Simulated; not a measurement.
Here is the system:

```
AgCl
1.0
    4.01752     0.00000     0.00000
    2.00876     3.47928     0.00000
    2.00876    -1.15976     3.17846
Ag Cl
1 1
Cartesian
  0.00000   0.00000   0.00000
  2.00876   1.15976   1.58923
```

No spin polarisation.

Computed with PBE, PAW, 420 eV (spin-orbit coupling left out). Settings: 10×10×10 k-points, 0.05 eV Fermi–Dirac smearing.

Q: Predict the band gap, smallest direct gap and in-plane stress.

A: The band gap is 0.90 eV, the smallest direct gap comes out as 2.84 eV and the mean in-plane stress (compression positive) is -0.4 GPa.

The cells carry an imposed strain or load. Stability against distortions was not tested. The cell was made from AgCl in the rock salt structure (space group Fm-3m, No. 225) by this change: biaxial strain +1.25 %, plane normal [111], relaxed out of plane.
